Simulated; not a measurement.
Lattice constant a of PtSe2 (P-3m1, No. 164, 3 atoms in the cell; start COD 1537202) at several levels of theory

No measured value is used here.

| level (code) | value (Å) |
|---|---|
| LDA | 3.741 |
| PBE | 3.752 |
| PBEsol | 3.761 |
| r²SCAN | 3.717 |

PtSe2 is layered, and no dispersion correction was used. The layer spacing c therefore differs widely between the levels (LDA 4.76 Å, PBEsol 4.86 Å, r²SCAN 5.83 Å, PBE 6.47 Å), so the values of a belong to differently spaced layers. Density-functional levels without +SOC have no spin–orbit coupling. LDA, PBEsol: the run has no spin polarisation, so it can have missed a magnetic state. LDA, PBE, PBEsol: the relaxation could not lower the start's symmetry, so the cell can be a saddle point above a distorted one. Cutoffs differ between the levels. The program's density-functional and Hartree–Fock values are scalar-relativistic unless marked +SOC, with PAW data made under PBE.

The program is a quantum-chemistry and plane-wave code.
